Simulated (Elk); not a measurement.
Input and output of a self-consistent single point for Sb2Te3 (R-3m, 5 atoms in the cell) (Elk).

Method of the run: PBE, all-electron FP-LAPW, Elk's shipped species files, APW+lo basis with extra local orbitals (Elk 10.2.4).

```
CELL_PARAMETERS angstrom
      2.11516     1.22119    10.41134
     -2.11516     1.22119    10.41134
      0.00000    -2.44238    10.41134
ATOMIC_POSITIONS crystal
  Sb 0.60420 0.60420 0.60420
  Sb 0.39580 0.39580 0.39580
  Te 0.78254 0.78254 0.78254
  Te 0.21746 0.21746 0.21746
  Te 0.00000 0.00000 0.00000
```

Reference input (self-consistent single point, DFT, PBE, all-electron FP-LAPW, Elk's shipped species files, APW+lo basis with extra local orbitals): xctype = 20; rgkmax = 7.5; stype = 0; swidth = 0.00183747 Ha; ngridk = 4 4 4; tforce = true; gmaxvr = 18 1/bohr; lmaxapw = 10; lmaxo = 8; nxlo = 2; lorbcnd = true; lradstp = 2. This run's input differs from it in these lines:

```diff
@@ -63,3 +63,3 @@
 ngridk
-  4 4 4
+  7 7 7
```

The program printed (abridged):

```
│ Self-consistent loop started │
│ Loop number : 1 │
 total energy                :     -33386.6484527
│ Loop number : 2 │
 total energy                :     -33386.4797094
RMS change in Kohn-Sham potential (target) :   0.9224080249E-01 (  0.1000000000E-05)
Absolute change in total energy (target)   :   0.1687433437     (  0.1000000000E-03)
│ Loop number : 3 │
 total energy                :     -33385.0987512
RMS change in Kohn-Sham potential (target) :   0.8894104898E-01 (  0.1000000000E-05)
Absolute change in total energy (target)   :    1.423144014     (  0.1000000000E-03)
│ Loop number : 4 │
   [... lines left out ...]
Absolute change in total energy (target)   :   0.2636700432E-02 (  0.1000000000E-03)
│ Loop number : 14 │
 total energy                :     -33358.1557839
RMS change in Kohn-Sham potential (target) :   0.1064754238E-05 (  0.1000000000E-05)
Absolute change in total energy (target)   :   0.3604981175E-03 (  0.1000000000E-03)
│ Loop number : 15 │
 total energy                :     -33358.1558996
RMS change in Kohn-Sham potential (target) :   0.2263072430E-06 (  0.1000000000E-05)
Absolute change in total energy (target)   :   0.2557121479E-04 (  0.1000000000E-03)
Convergence targets achieved

│ Loop number : 16 │

Energies :
 Fermi                       :     0.232831015577
 total energy                :     -33358.1559755

Density of states at Fermi energy :   0.1390853032E-02
 (states/Hartree/unit cell)

Estimated indirect band gap :   0.1029869636E-01
 from k-point      1 to k-point      1
Estimated direct band gap   :   0.1029869636E-01
 at k-point      1

Charges :
 core                        :    180.0000000
 valence                     :    78.00000000
 interstitial                :    10.42545180
 muffin-tins (core leakage)
  species :    1 (Sb)
   atom    1                 :    48.87868969     (  0.7772163895E-03)
   atom    2                 :    48.87868969     (  0.7772163895E-03)
  species :    2 (Te)
   atom    1                 :    49.92153008     (  0.3993041843E-03)
   [... lines left out ...]
   total force               :     0.00000000   -0.00000000   -0.00941005
   total magnitude           :     0.00941005
  atom :    3
   Hellmann-Feynman          :     0.00000000    0.00000000   -0.00000000
   IBS                       :     0.00000000    0.00000000    0.00000000
   total force               :     0.00000000    0.00000000    0.00000000
   total magnitude           :     0.00000000
```

The run converged in 16 iterations. The count includes the last loop, which Elk runs after its targets are met. Against the reference run the total energy goes up by 9.1 meV/atom, the largest force goes from 0.367 to 0.484 eV/Å and the gap on the mesh moves little (0.279 to 0.280 eV).

The starting cell comes from a database of computed structures (which also holds hypothetical and non-ambient phases and stackings), without a prior relaxation at this level. Its lattice was rescaled by a random factor within 2.5 % of one. Spin-orbit coupling is off. Values depend on the basis (sphere radii, cutoffs, local orbitals), which need not be converged.

Cost on one core of a shared machine: roughly 4 min.
